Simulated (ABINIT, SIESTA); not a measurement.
A SIESTA input for a self-consistent single point of Zr2HC (P3m1, 4 atoms in the cell) (DFT, GGA PBEsol, numerical atomic orbitals DZP, PseudoDojo PBEsol standard norm-conserving potentials (rewritten from UPF to PSML)):

```
# files in the folder: Zr.psml H.psml C.psml (PseudoDojo PBEsol standard)
SystemName  Zr2HC
SystemLabel zr2hc

NumberOfAtoms                4
NumberOfSpecies              3
%block ChemicalSpeciesLabel
  1 40 Zr
  2 1 H
  3 6 C
%endblock ChemicalSpeciesLabel
LatticeConstant              3.341910 Ang
%block LatticeVectors
     1.000000000    0.000000000    0.000000000
    -0.500000000    0.866025417    0.000000000
     0.000000000    0.000000000    1.635322316
%endblock LatticeVectors
AtomicCoordinatesFormat      Ang
%block AtomicCoordinatesAndAtomicSpecies
     0.000000000    0.000000000    4.185009627  1
    -0.000001671    1.929453631    1.282822923  1
     0.000000000    0.000000000    2.118709968  2
     1.670956671    0.964725369    5.442255882  3
%endblock AtomicCoordinatesAndAtomicSpecies

XC.functional                GGA
XC.authors                   PBEsol
PAO.BasisSize                DZP
PAO.EnergyShift              0.01 Ry
MeshCutoff                   300 Ry
%block kgrid.MonkhorstPack
   13   0   0  0.0
    0  13   0  0.0
    0   0   7  0.0
%endblock kgrid.MonkhorstPack
OccupationFunction           FD
ElectronicTemperature        1160.45 K

MaxSCFIterations             150
SCF.Mixer.Method             Pulay
SCF.Mixer.Weight             0.25
SCF.Mixer.History            6
SCF.DM.Tolerance             1.0E-04
Diag.ParallelOverK           true
WriteForces                  true
```

Give the ABINIT input for the same structure, mesh, smearing and functional.

One input that does it (others would too):

```
# Zr2HC, PseudoDojo nc-sr-04 PBEsol standard
pp_dirpath "./"
pseudos "Zr.upf, H.upf, C.upf"
acell 6.3152946799 6.3152946799 10.3275422437
rprim
         1.0000000000   -0.0000000017    0.0000000000
        -0.4999999985    0.8660254046    0.0000000000
         0.0000000000    0.0000000000    1.0000000000
natom 4
ntypat 3
znucl 40 1 6
typat 1 1 2 3
xcart
         0.0000000000    0.0000000000    4.1850096270
         0.0000000033    1.9294526524    1.2828229230
         0.0000000000    0.0000000000    2.1187099680
         1.6709550140    0.9647263233    5.4422558820
      Angstrom
ecut 82 Ry
ixc -116133
occopt 3
tsmear 0.00367493
nband 21
kptopt 1
ngkpt 13 13 7
nshiftk 1
shiftk 0 0 0
nstep 100
tolvrs 1.0e-10
prtwf 0
prtden 0
prtvol 1
enunit 2
```

Basis, cutoffs, solver keys and any potentials are the target program's own. This input uses DFT, PBEsol, plane waves, norm-conserving pseudopotentials (PseudoDojo nc-sr-04 PBEsol standard).

The starting cell comes from a database of computed structures (which also holds hypothetical and non-ambient phases and stackings), without a prior relaxation at this level.
